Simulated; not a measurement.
## Worked sum: surface energy of the Ga2Cu(001) slab, the mean of its two faces

This concerns the surface energy of the Ga2Cu(001) slab, the mean of its two faces. Reaction: 2 Ga2Cu (P4/mmm) → cell A.

A: a slab of Ga2Cu (P4/mmm) cut along (001), 6 atoms, square cell of 2.86 Å (8.2 Å²), symmetry P4/mmm within 0.02 Å, 9.5 Å thick under 16 Å of vacuum, in-plane vectors held at the crystal's; planes from bottom to top: (Ga | Cu | Ga) × 2; all atoms within 0.5 Å of the crystal's sites, in a cell too small to show a reconstruction; the host is a cell whose start was taken from, or built on, an entry of a structure database, and that this text hasn't matched to a measured one; spin state with PBE: run without spin.

Setting: static, neutral cells (PAW) whose structures rest at the PBE level. The program runs with its PAW set soft_1. A dispersion term (D3(BJ), or D4 for r2SCAN) was computed beside these levels and is taken off wherever the name lacks it. Space groups of crystals are read within 0.01 Å.

Total energies of the cells in eV, at zero smearing width. They compare only within one column; the weights balance every element.

```csv
cell,atoms,weight,PBE
A: Ga2Cu(001) slab,6,+1,-28382.07048
Ga2Cu (P4/mmm),3,−2,-14191.47201
```

PBE: (-28382.07048) − 2 × (-14191.47201) = 0.8735 eV; dividing by 2 × 8.184 Å² and converting at 16.022 J/m² per eV/Å² gives 0.86 J/m².
